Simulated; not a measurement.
Consider a 16-atom cell of (Cd,Be)Te started in the zinc blende structure, site fractions Cd 0.750, Be 0.250, short-range order -0.11 among the nearest mixed sites of the first mixed sublattice (0 is random, a negative value favours unlike neighbours), space group Amm2 at the end, an ordered arrangement that its symmetry holds. Its start:

```
CELL_PARAMETERS angstrom
     -0.10867     6.33222     6.40496
      6.33222    -0.10867     6.40496
      6.22355     6.22355     0.00000
ATOMIC_POSITIONS crystal
  Cd 0.01423 0.98532 0.00022
  Cd 0.01423 0.98532 0.50022
  Be 0.99984 0.49984 0.00016
  Be 0.99984 0.49984 0.50016
  Cd 0.48953 0.98953 0.01047
  Cd 0.48953 0.98953 0.51047
  Cd 0.48532 0.51423 0.00022
  Cd 0.48532 0.51423 0.50022
  Te 0.10918 0.16890 0.11096
  Te 0.10918 0.16890 0.61096
  Te 0.10243 0.60243 0.14757
  Te 0.10243 0.60243 0.64757
  Te 0.63057 0.13057 0.11943
  Te 0.63057 0.13057 0.61943
  Te 0.66890 0.60918 0.11096
  Te 0.66890 0.60918 0.61096
```

The mixing enthalpy is taken against the end members in the zinc blende type, relaxed in the same cell and mesh.

These are PBE (plane waves to 420 eV, PAW) values and carry that method's errors. Scalar-relativistic, without spin–orbit coupling; with elements this heavy it can move edges by tenths of an eV. Its k-point mesh 4×4×4, Fermi–Dirac width 0.01 eV.

```tsv
end member	weight	volume per atom (Å³)	PBE gap (eV)
CdTe	0.750	36.26	0.58
BeTe	0.250	22.67	2.02
```

Predict the alloy's volume, bond lengths, mixing enthalpy and gap.


| Item | Result |
|---|---|
| volume per atom | 32.51 Å³ |
| Cd–Te bonds (within 1.22 times the sum of covalent radii) | 2.840 Å on average, from 2.794 to 2.881 (24) |
| Be–Te bonds (within 1.22 times the sum of covalent radii) | 2.566 Å on average, from 2.503 to 2.628 (8) |
| mixing enthalpy per site of the mixed sublattice | 117 meV |
| departure of the mean lattice parameter from Vegard's line | under 0.15 %, inside the noise of the relaxations |
| PBE gap over the mesh and listed points off it | 0.90 eV |
